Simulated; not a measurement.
Zr on the Al site in corundum

Method: PBE, PAW (plane waves to 420 eV). The supercell holds 120 host sites (2×2×1 repeats of the unit cell), with a 2×2×2 Γ-centred k-point sampling for the final energies. Site at the start: the Al site. Finite-size correction: monopole term and site-potential alignment. Dielectric constants: PBE linear response of the host. Host gap at this level: 5.85 eV. These values are not converged in cell size to better than tenths of an eV. PBE underestimates the host's gap, which shifts levels and can delocalise carriers. Spin–orbit coupling is left out. Each state is the lowest found from its start.

Formation energies E_f are given with the Fermi level at the valence-band maximum. Chemical conditions: Al-rich (Δμ(Al) = 0.00 eV, Δμ(Zr) = -1.95 eV, bounded by ZrAl3 (I4/mmm); only phases computed here count, gases as isolated molecules at 0 K); O-rich (Δμ(Al) = -7.45 eV, Δμ(Zr) = -10.26 eV, bounded by monoclinic ZrO2; only phases computed here count, gases as isolated molecules at 0 K). Reference phases: Al: fcc Al, Zr: hcp Zr.

```csv
charge,moment (μB),point group,largest move off a lattice site (Å),image correction with alignment (eV),"E_f, Al-rich (eV)","E_f, O-rich (eV)"
+1,not spin-polarised,C3,0.18,0.39,-0.04,0.83
0,1.0,C1,0.27,0.00,5.02,5.88
−1*,not spin-polarised,–,0.29,–,–,–
```

* In this run without spin polarisation, electrons at charge −1 lie above the host's conduction-band minimum and fill a level in part, so it gives no level. A triplet wasn't tried, so a bound state with two electrons on Zr isn't ruled out.

Point groups are those of the whole cell at tolerances of 0.03 and 0.1 Å ("near" where only the looser one holds); none is given for unsettled states.

Transition levels above the valence-band maximum: ε(+1/0) = 5.06 eV. On the lower envelope of the bound states, inside the gap: (+1/0) at 5.06 eV.

Flagged in the runs: a host whose relaxation on this sampling wasn't shown to rest, a strain field that reaches the edge of the cell.

All states together cost about 3 core-hours (a rough figure).
